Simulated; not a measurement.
A run: MoSe2 with a change (pressure 7 GPa); r2SCAN+rVV10 (PAW; 500 eV plane waves; scalar-relativistic without spin-orbit coupling), earlier PAW set.

Input:

Input:
```yaml
crystal:
  lattice:
    - [3.2739656434, 0, 0]
    - [-1.6369828217, 2.8353374183, 0]
    - [0, 0, 12.5978680227]
  atoms:
    - { symbol: Mo, position: [0.3333333333, 0.6666666667, 0.25] }
    - { symbol: Mo, position: [0.6666666667, 0.3333333333, 0.75] }
    - { symbol: Se, position: [0.3333333333, 0.6666666667, 0.6182573071] }
    - { symbol: Se, position: [0.6666666667, 0.3333333333, 0.1182573071] }
    - { symbol: Se, position: [0.6666666667, 0.3333333333, 0.3817426929] }
    - { symbol: Se, position: [0.3333333333, 0.6666666667, 0.8817426929] }
basis: { ecutwfc: 500, ecutrho_ratio: 4, xc_grid: 4, fft_grid_basis: typed }
kpoints: { mp_grid: { grid: [11, 11, 3] } }
hamiltonian:
  xc: r2scan
  dispersion: rvv10
  pseudopotentials: { paw: { folder: ./paw }, kind: paw }
scf: { occupations: { method: fermi_dirac, width: 0.05 } }
relax: { f_tol: 0.01, max_steps: 60, cell: { stress_tol: 0.02, p_target: 7.0 } }
output: { forces: true, stress: true }
checkpoint: { write: state.ck, write_every: 1000 }
```

Output (explanatory and most iteration lines left out):

```
Relaxation: its limit of steps is 60 (relax.max_steps)
Pseudopotential: Mo, paw, valence charge 14
Pseudopotential: Se, paw, valence charge 16
Crystal: 6 atoms, lattice volume = 116.943 Å³
Basis set: ecut = 500 eV, 2919 PW (Γ), exchange–correlation on 96×96×384 points (64 copies of the dense FFT grid, shifted against one another)
Bands: 56, of which v1, the nominal top of the filled ones, is band 46 counted from 1 (45 counted from 0)
Symmetry: 24 space group operations
Space group: P63/mmc (ITA 194), of the structure as read, at distance tolerance 4.9e-5 Å
k-points: 32 of 363
Functional: x = r2scan, c = r2scan + rvv10(b = 11.95, C = 0.0093); τ floored in thin density (d = 2e-4 eV/Å³)
SCF iter   1: F=—  HF=-31845.002411 eV  |F-HF|=—  |Δ(HF+E_count)|=         —  Δρ=4.41e-2  dr2=4.13e0  dr2_τ=6.47e-2  ethr=3.10e-3  ⟨swp⟩=6.6  Hψ=6511  notcnv=0  defer=2
SCF iter   2: F=—  HF=-31844.358748 eV  |F-HF|=—  |Δ(HF+E_count)|=   6.44e-1  Δρ=2.58e-2  dr2=1.35e0  dr2_τ=2.32e-2  ethr=3.10e-3  ⟨swp⟩=2.0  Hψ=2609  notcnv=0  defer=64
SCF 1 converged in 9 iterations: F = -31844.154971 eV  dr2 = 9.29e-8
relax step   1: F+E_penalty+E_count = -31844.15497144 eV  Δ(F+E_penalty+E_count) = +0.000e0 eV  max|allowed force component| = 4.611e-3 eV/Å  Δτ_max = 0.0000 Å  P = +2.998 GPa  Ω = 116.943 Å³  (9 SCF iters, dr2 threshold 1.00e-7 eV, accepted)
[... steps on the carried basis left out ...]
relax step   7: F+E_penalty+E_count = -31843.98596174 eV  Δ(F+E_penalty+E_count) = +6.883e-4 eV  max|allowed force component| = 2.844e-4 eV/Å  Δτ_max = 0.0000 Å  P = +7.008 GPa  Ω = 111.404 Å³  stress off target by 1.33e-2 GPa  SCF on the basis re-selected at this cell (its energy is not comparable with the rows above)  (8 SCF iters)
SCF converged after 8 iterations
Free energy (F): -31843.985962 eV
Internal energy: -31843.985936 eV  (E = F + TS)
E sigma→0 (E₀):  -31843.985949 eV
Entropy (-TS):   -0.000025 eV (-0.004 meV/atom)
Fermi energy:    13.896090 eV
--- Forces (eV/Å), atoms counted from 1 ---
  atom   1  Mo     0.00000000     0.00000000     0.00000000
  atom   2  Mo     0.00000000    -0.00000000     0.00000000
  atom   3  Se    -0.00000000     0.00000000     0.00028439
  atom   4  Se     0.00000000    -0.00000000     0.00028439
  atom   5  Se     0.00000000    -0.00000000    -0.00028439
  atom   6  Se    -0.00000000     0.00000000    -0.00028439
--- Stress (GPa, compression-positive) ---
        7.013261      -0.000000       0.000000
        0.000000       7.013261       0.000000
        0.000000       0.000000       6.996668
  P = ⅓ Tr σ = 7.0077 GPa (70.077 kbar)
--- Relaxed structure (6 steps of the walk, 5 accepted, 1 SCFs on fresh bases) ---
  cell:  # Å, volume = 111.4037 Å³
    - [3.237906839848095, 0.0, 0.0]
    - [-1.6189534199240474, 2.804109578395842, 0.0]
    - [0.0, 0.0, 12.26988366323324]
  atoms:
    - { symbol: Mo, position: [0.3333333333333333, 0.6666666666666666, 0.25] }
    - { symbol: Mo, position: [0.6666666666666666, 0.3333333333333333, 0.7500000000000001] }
    - { symbol: Se, position: [0.3333333333333333, 0.6666666666666666, 0.6145226068827364] }
    - { symbol: Se, position: [0.6666666666666666, 0.3333333333333333, 0.1145226068827364] }
    - { symbol: Se, position: [0.6666666666666666, 0.3333333333333333, 0.3854773931172636] }
    - { symbol: Se, position: [0.3333333333333333, 0.6666666666666666, 0.8854773931172636] }
```

Load acts through the strain it causes; cell and atoms are relaxed under it. Stability against distortions was not tested. Competing high-pressure phases were not computed. The cell was made from MoSe₂ in the 2H-MoS2 type structure (space group P6_3/mmc, No. 194; layered, stacked along the Cartesian z axis) by this change: pressure 7 GPa.
